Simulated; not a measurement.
**(CdSe)6/(MgSe)6 wurtzite (0001) superlattice on MgSe (MgSe held in this type, which need not be the stable form)**

A (0001) superlattice of 6 layers of CdSe and 6 of MgSe (both in the wurtzite type), in-plane lattice that of MgSe; the cell holds Cd6Se12Mg6 (MgSe held in this type, which need not be the stable form). Offsets are the edge of MgSe less that of CdSe.

Methods: PBE (plane waves to 420 eV, PAW); r2SCAN (plane waves to 500 eV, PAW); HSE06 (plane waves to 420 eV, PAW); HSE06 with spin-orbit coupling (plane waves to 420 eV, PAW). Geometries and values that name no level are of the first. Values not marked SOC have no spin–orbit coupling; PBE gaps are too small against experiment. Its k-point mesh 9×9×1, Fermi–Dirac width 0.01 eV. HSE06 ran on meshes of its own (6×6×1, 6×6×3); its edges and gaps are taken over the mesh and over extra points off it, mostly where PBE has its edges.

```
Quantity                                                                                 Result
------------------------------------------------------------------------  ---------------------
period                                                                                  42.59 Å
in-plane lattice vector                                                                 4.257 Å
strain of bulk CdSe held on this lattice, in plane and along the normal   -2.87 %, then +2.39 %
PBE gap of the superlattice over the mesh and listed points off it                      0.81 eV
slope of the mean potential energy in CdSe                                       -1.3 MV/cm × e
slope of the mean potential energy in MgSe                                       +1.5 MV/cm × e
HSE06 gap of the superlattice over the mesh and listed points off it                    1.67 eV
r2SCAN gap of the superlattice over the mesh and listed points off it                   1.24 eV
HSE06+SOC gap of the superlattice over the mesh and listed points off it                1.53 eV
valence offset, MgSe less CdSe (PBE)                                                   -0.74 eV
valence offset, MgSe less CdSe (HSE06 edges on the PBE line-up)                        -0.81 eV
conduction offset, MgSe less CdSe (HSE06 edges on the PBE line-up)                     +1.30 eV
alignment (HSE06 edges on the PBE line-up)                                  type I (straddling)
```

```yaml
crystal:
  lattice:
    - [4.25704, 0.00000, 0.00000]
    - [-2.12852, 3.68671, 0.00000]
    - [0.00000, 0.00000, 42.58930]
  atoms:
    - { symbol: Cd, position: [0.33333, 0.66667, 0.00190] }
    - { symbol: Se, position: [0.33333, 0.66667, 0.06473] }
    - { symbol: Cd, position: [0.66667, 0.33333, 0.08785] }
    - { symbol: Se, position: [0.66667, 0.33333, 0.15074] }
    - { symbol: Cd, position: [0.33333, 0.66667, 0.17389] }
    - { symbol: Se, position: [0.33333, 0.66667, 0.23679] }
    - { symbol: Cd, position: [0.66667, 0.33333, 0.25993] }
    - { symbol: Se, position: [0.66667, 0.33333, 0.32282] }
    - { symbol: Cd, position: [0.33333, 0.66667, 0.34595] }
    - { symbol: Se, position: [0.33333, 0.66667, 0.40884] }
    - { symbol: Cd, position: [0.66667, 0.33333, 0.43205] }
    - { symbol: Se, position: [0.66667, 0.33333, 0.49493] }
    - { symbol: Mg, position: [0.33333, 0.66667, 0.51435] }
    - { symbol: Se, position: [0.33333, 0.66667, 0.57535] }
    - { symbol: Mg, position: [0.66667, 0.33333, 0.59505] }
    - { symbol: Se, position: [0.66667, 0.33333, 0.65601] }
    - { symbol: Mg, position: [0.33333, 0.66667, 0.67570] }
    - { symbol: Se, position: [0.33333, 0.66667, 0.73667] }
    - { symbol: Mg, position: [0.66667, 0.33333, 0.75637] }
    - { symbol: Se, position: [0.66667, 0.33333, 0.81733] }
    - { symbol: Mg, position: [0.33333, 0.66667, 0.83703] }
    - { symbol: Se, position: [0.33333, 0.66667, 0.89800] }
    - { symbol: Mg, position: [0.66667, 0.33333, 0.91761] }
    - { symbol: Se, position: [0.66667, 0.33333, 0.97871] }
```
